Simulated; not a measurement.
Input:

```
InN
1.0
    3.58054     0.00000     0.00000
   -1.79027     3.10084     0.00000
    0.00000     0.00000     5.78773
In N
2 2
Direct
  0.66667   0.33333   0.50062
  0.33333   0.66667   0.00062
  0.66667   0.33333   0.87938
  0.33333   0.66667   0.37938
```

Computed with PBE, rigid bands (plane waves, PAW, scalar-relativistic). Condition of this run: functional PBE, cell relaxed with it. How the cell was made: cell and atoms relaxed with PBE.

Task: Is this a good metal at this level?

Result: No. No gap is resolved, and few carriers conduct, as in a semimetal or a zero-gap semiconductor. N(E_F) = 0.0090 states/eV a cell at 300 K and the Drude plasma energy along the best axis is 0.21 eV, against 9 to 13 eV for Cu, Ag and Al at such levels.

Spin-orbit coupling is left out; it can open or close a small gap.
